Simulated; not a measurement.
Spinel CdAl2O4, treated with LDA (PAW).

Settings: plane-wave cutoff 520 eV, 8×8×8 k mesh, Fermi–Dirac smearing 0.01 eV, scalar-relativistic PAW data made under PBE.

Computed at the level's own relaxed cell.

Problem. Predict the bulk modulus B0, pressure derivative B′ of the bulk modulus, volume per atom, band gap and lattice parameter a.

Solution. 
* **bulk modulus B0**: 201 GPa
* **pressure derivative B′ of the bulk modulus**: 4.3
* **volume per atom**: 10.19 Å³/atom
* **band gap**: 2.91 eV
* **lattice parameter a**: 8.295 Å

Spin–orbit coupling is not included.

The result took about 6 core-minutes (a rough figure).
